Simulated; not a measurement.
Take PtS2 in the CdI2 type structure (space group P-3m1, No. 164; a = 3.5593 Å, c = 4.3847 Å, as relaxed with PBEsol-D3(BJ), which pulls the layers much closer together than in the real crystal; layered) as the base.

It is then changed as follows: a free-standing slab of 1 layer (3 atoms, 3 a layer) is cut normal to the stacking axis, with 15 Å of vacuum and the in-plane cell relaxed.

Levels (PAW): PBEsol-D3(BJ) (420 eV, no spin-orbit coupling); r2SCAN (500 eV, without spin-orbit coupling); HSE06 (420 eV, without spin-orbit coupling).

At the geometry relaxed with PBEsol-D3(BJ), these levels gave the following band gaps, in shuffled order: (a) 2.72 eV, (b) 1.81 eV, (c) 2.10 eV.

Task: Match each gap to its level.

Result: (a) HSE06; (b) PBEsol-D3(BJ); (c) r2SCAN.

Single points use the geometry relaxed with PBEsol-D3(BJ). HSE06 was sampled on its mesh, a few special points and the semilocal edge points, so its gap is an upper bound. Spin-orbit coupling, missing from the scalar runs, can matter with Pt. Whether these cells are dynamically stable was not tested. The final runs are not spin-polarised.
